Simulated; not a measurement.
Consider a 16-atom cell of Pb(S,Se,Te) started in the rock salt structure, site fractions S 0.375, Se 0.125, Te 0.500, short-range order -0.12 among the nearest mixed sites of the first mixed sublattice (0 is random, a negative value favours unlike neighbours), space group C2/m at the end, an ordered arrangement that its symmetry holds. Its start:

```yaml
crystal:
  lattice:
    - [-0.00110, 6.31883, 6.31883]
    - [6.32227, -0.00038, 6.31812]
    - [6.32227, 6.31812, -0.00038]
  atoms:
    - { symbol: Pb, position: [0.98311, 0.01683, 0.00654] }
    - { symbol: Pb, position: [0.97571, 0.00444, 0.50444] }
    - { symbol: Pb, position: [0.97587, 0.50000, 0.00000] }
    - { symbol: Pb, position: [0.98311, 0.50654, 0.51683] }
    - { symbol: Pb, position: [0.51689, 0.99346, 0.98317] }
    - { symbol: Pb, position: [0.52413, 0.00000, 0.50000] }
    - { symbol: Pb, position: [0.52429, 0.49556, 0.99556] }
    - { symbol: Pb, position: [0.51689, 0.48317, 0.49346] }
    - { symbol: Te, position: [0.25000, 0.25000, 0.25000] }
    - { symbol: Te, position: [0.25000, 0.25000, 0.75000] }
    - { symbol: Se, position: [0.25000, 0.75000, 0.25000] }
    - { symbol: Te, position: [0.25000, 0.75000, 0.75000] }
    - { symbol: S, position: [0.75000, 0.25000, 0.25000] }
    - { symbol: S, position: [0.75000, 0.25000, 0.75000] }
    - { symbol: Te, position: [0.75000, 0.75000, 0.25000] }
    - { symbol: S, position: [0.75000, 0.75000, 0.75000] }
```

The mixing enthalpy is taken against the end members in the rock salt type, relaxed in the same cell and mesh.

Calculation: PBE (plane waves to 420 eV, PAW). Scalar-relativistic, without spin–orbit coupling; with elements this heavy it can move edges by tenths of an eV. Its k-point mesh 4×4×4, Fermi–Dirac width 0.01 eV.

```tsv
end member	weight	volume per atom (Å³)	PBE gap (eV)
PbS	0.375	27.12	0.49
PbSe	0.125	30.12	0.44
PbTe	0.500	35.51	0.83
```

Q: Predict the alloy's volume, bond lengths, mixing enthalpy and gap.

A: volume per atom: 31.64 Å³
Pb–Te bonds (within 1.22 times the sum of covalent radii): 3.220 Å on average, from 3.166 to 3.285 (24)
Pb–S bonds (within 1.22 times the sum of covalent radii): 3.047 Å on average, from 3.046 to 3.048 (8). These are only the shortest Pb–S contacts: each S has six Pb neighbours, and the longer contacts fall outside this cutoff, so the mean over all of them is longer and the spread wider
Pb–Se bonds (within 1.22 times the sum of covalent radii): 3.209 Å on average, from 3.200 to 3.214 (6)
mixing enthalpy per site of the mixed sublattice: 81 meV
departure of the mean lattice parameter from Vegard's line: under 0.15 %, inside the noise of the relaxations
PBE gap over the mesh and listed points off it: 0.24 eV
